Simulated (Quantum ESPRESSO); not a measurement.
## Quantum ESPRESSO run on LuTlSe2 (R-3m, 4 atoms in the cell): self-consistent single point

Computed with PBEsol, SSSP 1.1.2 efficiency (PBE) pseudopotentials (plane waves; Quantum ESPRESSO 7.5).

This input was run:

```fortran
&control
   calculation = 'scf'
   prefix = 'LuTlSe2'
   outdir = './out'
   pseudo_dir = './'
   verbosity = 'high'
   tprnfor = .true.
   tstress = .true.
/
&system
   ibrav = 5
   A = 8.0887556900
   cosAB = 0.872845071969
   nat = 4
   ntyp = 3
   ecutwfc = 50
   ecutrho = 400
   occupations = 'smearing'
   smearing = 'fermi-dirac'
   degauss = 0.00147
   input_dft = 'pbesol'
/
&electrons
   conv_thr = 1.0d-9
/
ATOMIC_SPECIES
Lu   174.9668  Lu.GGA-PBE-paw-v1.0.UPF
Tl   204.3800  Tl_pbe_v1.2.uspp.F.UPF
Se    78.9710  Se_pbe_v1.uspp.F.UPF
ATOMIC_POSITIONS alat
Lu    0.0000000000    0.0000000000    0.0000000000
Tl    0.0000000000    0.0000000000    1.4350148459
Se    0.0000000000    0.0000000000    2.1041249582
Se    0.0000000000    0.0000000000    0.7659047336
K_POINTS automatic
6 6 6  0 0 0
```

Output, abridged:

```
     G-vector sticks info
     --------------------
     sticks:   dense  smooth     PW     G-vecs:    dense   smooth      PW
     Sum        3623    1823    565               101697    35939    6175

     bravais-lattice index     =            5
     lattice parameter (alat)  =      15.2855  a.u.
     unit-cell volume          =     752.4900 (a.u.)^3
     number of atoms/cell      =            4
     number of atomic types    =            3
     number of electrons       =        50.00
     number of Kohn-Sham states=           30
     kinetic-energy cutoff     =      50.0000  Ry
     charge density cutoff     =     400.0000  Ry
     scf convergence threshold =      1.0E-09
     mixing beta               =       0.7000
     number of iterations used =            8  plain     mixing
     Exchange-correlation= PBESOL
                           (   1   4  10   8   0   0   0)

     crystal axes: (cart. coord. in units of alat)
               a(1) = (   0.252146  -0.145576   0.956677 )
               a(2) = (   0.000000   0.291153   0.956677 )
               a(3) = (  -0.252146  -0.145576   0.956677 )

     reciprocal axes: (cart. coord. in units 2 pi/alat)
               b(1) = (  1.982980 -1.144874  0.348428 )
               b(2) = (  0.000000  2.289748  0.348428 )
               b(3) = ( -1.982980 -1.144874  0.348428 )

     ./Lu.GGA-PBE-paw-v1.0.UPF
     Pseudo is Projector augmented-wave + core cor, Zval = 25.0
     Shape of augmentation charge: BESSEL
     Using radial grid of 1118 points,  8 beta functions with:
     Q(r) pseudized with 0 coefficients

     ./Tl_pbe_v1.2.uspp.F.UPF
     Pseudo is Ultrasoft + core correction, Zval = 13.0
     Using radial grid of  899 points,  6 beta functions with:
     Q(r) pseudized with  6 coefficients,  rinner =    1.100   1.100   1.100
                                                       1.100   1.100

     ./Se_pbe_v1.uspp.F.UPF
   [... lines left out ...]
         3        Se     tau(   3) = (   0.0000000   0.0000000   2.1041250  )
         4        Se     tau(   4) = (   0.0000000   0.0000000   0.7659047  )

   Crystallographic axes

     site n.     atom                  positions (cryst. coord.)
         1        Lu     tau(   1) = (  0.0000000  0.0000000  0.0000000  )
         2        Tl     tau(   2) = (  0.5000000  0.5000000  0.5000000  )
         3        Se     tau(   3) = (  0.7331370  0.7331370  0.7331370  )
         4        Se     tau(   4) = (  0.2668630  0.2668630  0.2668630  )

     number of k points=    32  Fermi-Dirac smearing, width (Ry)=  0.0015
                       cart. coord. in units 2pi/alat
        k(    1) = (   0.0000000   0.0000000   0.0000000), wk =   0.0092593
        k(    2) = (  -0.3304967  -0.1908124   0.0580714), wk =   0.0555556
        k(    3) = (  -0.6609934  -0.3816247   0.1161428), wk =   0.0555556
   [... 29 lines left out ...]

     Dense  grid:   101697 G-vectors     FFT dimensions: ( 100, 100, 100)

     Smooth grid:    35939 G-vectors     FFT dimensions: (  72,  72,  72)

     Initial potential from superposition of free atoms

     starting charge      49.9912, renormalised to      50.0000

     negative rho (up, down):  5.052E-02 0.000E+00
     Self-consistent Calculation

     iteration #  1     ecut=    50.00 Ry     beta= 0.70
     Davidson diagonalization with overlap

---- Real-time Memory Report at c_bands before calling an iterative solver
          1009 MiB given to the printing process from OS
           196 MiB allocation reported by mallinfo(arena+hblkhd)
------------------
     ethr =  1.00E-02,  avg # of iterations =  2.0

     Threshold (ethr) on eigenvalues was too large:
     Diagonalizing with lowered threshold

     Davidson diagonalization with overlap

---- Real-time Memory Report at c_bands before calling an iterative solver
          1087 MiB given to the printing process from OS
           218 MiB allocation reported by mallinfo(arena+hblkhd)
------------------
     ethr =  3.98E-04,  avg # of iterations =  3.3

     negative rho (up, down):  5.002E-02 0.000E+00

     total energy              =   -1302.67983921 Ry
     estimated scf accuracy    <       0.19372235 Ry

     iteration #  2     ecut=    50.00 Ry     beta= 0.70
     Davidson diagonalization with overlap

   [... lines left out ...]
     estimated scf accuracy    <       0.02821718 Ry

   [... 6 blocks of this kind left out ...]

     iteration # 10     ecut=    50.00 Ry     beta= 0.70
     Davidson diagonalization with overlap

---- Real-time Memory Report at c_bands before calling an iterative solver
          1093 MiB given to the printing process from OS
           215 MiB allocation reported by mallinfo(arena+hblkhd)
------------------
     ethr =  1.31E-10,  avg # of iterations =  8.8

     negative rho (up, down):  4.996E-02 0.000E+00

     total energy              =   -1302.76572936 Ry
     estimated scf accuracy    <          3.4E-09 Ry

     iteration # 11     ecut=    50.00 Ry     beta= 0.70
     Davidson diagonalization with overlap

---- Real-time Memory Report at c_bands before calling an iterative solver
          1093 MiB given to the printing process from OS
           215 MiB allocation reported by mallinfo(arena+hblkhd)
------------------
     ethr =  6.73E-12,  avg # of iterations =  7.5

     negative rho (up, down):  4.996E-02 0.000E+00
     End of self-consistent calculation

          k = 0.0000 0.0000 0.0000 (  4509 PWs)   bands (ev):

   -47.6677 -18.3504 -18.2760 -18.2760  -4.5249  -3.6661  -2.4936  -2.4936
    -2.4361  -2.3750  -2.3750   1.7476   3.6975   3.7025   3.7025   3.7277
     3.7448   3.7448   3.7660   6.0404   6.2363   6.2363   6.7247   7.8347
     7.8347  11.0985  11.1271  11.1271  11.8437  13.7393

     occupation numbers
     1.0000   1.0000   1.0000   1.0000   1.0000   1.0000   1.0000   1.0000
     1.0000   1.0000   1.0000   1.0000   1.0000   1.0000   1.0000   1.0000
     1.0000   1.0000   1.0000   1.0000   1.0000   1.0000   1.0000   1.0000
     1.0000   0.0000   0.0000   0.0000   0.0000   0.0000

          k =-0.3305-0.1908 0.0581 (  4509 PWs)   bands (ev):

   -47.6672 -18.3453 -18.2994 -18.2810  -4.3378  -3.6871  -2.4948  -2.4628
    -2.4134  -2.3802  -2.3592   2.0334   3.6994   3.7090   3.7118   3.7303
     3.7424   3.7440   3.7563   5.3904   5.6706   6.2835   7.2264   7.4719
     7.4848  10.7519  11.3485  11.6390  12.0096  12.2713

     occupation numbers
     1.0000   1.0000   1.0000   1.0000   1.0000   1.0000   1.0000   1.0000
     1.0000   1.0000   1.0000   1.0000   1.0000   1.0000   1.0000   1.0000
     1.0000   1.0000   1.0000   1.0000   1.0000   1.0000   1.0000   1.0000
     1.0000   0.0000   0.0000   0.0000   0.0000   0.0000

   [... 30 blocks of this kind left out ...]

     the Fermi energy is     9.2313 ev

!    total energy              =   -1302.76572937 Ry
     estimated scf accuracy    <          2.6E-10 Ry
     smearing contrib. (-TS)   =      -0.00000000 Ry
     internal energy E=F+TS    =   -1302.76572937 Ry

     The total energy is F=E-TS. E is the sum of the following terms:
     one-electron contribution =    -582.34301564 Ry
     hartree contribution      =     277.77124366 Ry
     xc contribution           =    -161.46099028 Ry
     ewald contribution        =    -354.21795680 Ry
     one-center paw contrib.   =    -482.51501030 Ry
      -> PAW hartree energy AE =     490.24255423 Ry
      -> PAW hartree energy PS =    -421.93407673 Ry
      -> PAW xc energy AE      =    -590.45961439 Ry
      -> PAW xc energy PS      =      39.63612659 Ry
      -> total E_H with PAW    =     346.07972115 Ry
      -> total E_XC with PAW   =    -712.28447808 Ry

     convergence has been achieved in  11 iterations

     negative rho (up, down):  4.996E-02 0.000E+00

     Forces acting on atoms (cartesian axes, Ry/au):

     atom    1 type  1   force =     0.00000000    0.00000000    0.00000000
     atom    2 type  2   force =     0.00000000    0.00000000    0.00000000
     atom    3 type  3   force =     0.00000000    0.00000000    0.00356886
     atom    4 type  3   force =    -0.00000000    0.00000000   -0.00356886

     Total force =     0.005047     Total SCF correction =     0.000031

     negative rho (up, down):  4.996E-02 0.000E+00
          total   stress  (Ry/bohr**3)                   (kbar)     P=      -14.97
  -0.00009926   0.00000000  -0.00000000          -14.60        0.00       -0.00
   0.00000000  -0.00009926  -0.00000000            0.00      -14.60       -0.00
  -0.00000000  -0.00000000  -0.00010678           -0.00       -0.00      -15.71

   JOB DONE.
```

The run converged in 11 iterations.

The starting cell comes from a database of computed structures (which also holds hypothetical and non-ambient phases and stackings), without a prior relaxation at this level.

Cost on one core of a shared machine: roughly 10 min.
